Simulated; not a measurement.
The starting structures come from a database of crystals and need not be the phases stable at ambient conditions.

 Where the default PAW files enter, the runs use the earlier of the program's two default sets.

Given:

```xyz
4
Lattice="3.1883 0.0000 0.0000 0.0000 5.2901 0.0000 1.5942 0.0000 2.7612" Properties=species:S:1:pos:R:3 pbc="T T T"
B      3.1883     2.6429     1.8408
B      1.5942     5.2879     0.9204
P      3.1883     0.6634     1.8408
P      1.5942     3.3085     0.9204
```

Space group of this cell: P6_3mc, wurtzite. The cell is taken as given.

These are r2SCAN (plane waves, PAW) values and carry that method's errors.

The current runs along the normal of the first two printed vectors; no spin-orbit coupling. Scaled by the factor s: the length along the current (ions clamped). Meshes 12×6×12 and 10×6 across the current in all rows.

```
s     mean pressure (GPa)  slowest mid-gap decay constant κ (1/Å)
----  -------------------  --------------------------------------
0.97                  6.1                                       ?
1.00                  0.4                                   0.165
1.03                 -4.2                                   0.146
```

Question: Take the slope of the slowest mid-gap decay constant κ against ln s from the two given rows, extrapolate to s = 0.97, and say what the run there gives.

Answer: Slope = (0.146 − 0.165) / ln 1.03 = -0.643 1/Å. The line gives 0.165 + (-0.643) × ln 0.97 = 0.185 1/Å. The run gives 0.157 1/Å, 0.028 1/Å under the line, 141 % of the predicted step.
